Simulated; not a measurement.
The starting structures come from a database of crystals and need not be the phases stable at ambient conditions.

Evanescent states of Zn(GaSe2)2 (I-4, not sure to be the ambient phase, 7 atoms a cell, 24.2 Å³ an atom) along the normal of (110)

Calculation: r2SCAN (plane waves, PAW).

The gap is the functional's own, uncorrected, and κ follows it; spin-orbit coupling is left out.

Energies count from the valence-band top; κ is the least over a 6×6 mesh across the current.

```
E (eV)     κ (1/Å)  where
------  ----------  -----
0.06         0.044      Γ
0.17         0.074      Γ
0.28         0.093      Γ
0.39         0.106      Γ
0.49    (withheld)      Γ
0.60    (withheld)      Γ
0.71    (withheld)      Γ
0.82    (withheld)      Γ
0.94    (withheld)      Γ
1.04    (withheld)      Γ
1.16    (withheld)      Γ
1.26    (withheld)      Γ
1.38    (withheld)      Γ
1.49    (withheld)      Γ
1.59    (withheld)      Γ
1.71         0.104      Γ
1.81         0.088      Γ
1.93         0.066      Γ
2.04         0.015      Γ
```

### Question
Some entries are withheld; supply them.

### Answer

- 0.49, κ (1/Å): 0.116
- 0.60, κ (1/Å): 0.123
- 0.71, κ (1/Å): 0.129
- 0.82, κ (1/Å): 0.133
- 0.94, κ (1/Å): 0.135
- 1.04, κ (1/Å): 0.136
- 1.16, κ (1/Å): 0.135
- 1.26, κ (1/Å): 0.133
- 1.38, κ (1/Å): 0.129
- 1.49, κ (1/Å): 0.123
- 1.59, κ (1/Å): 0.115
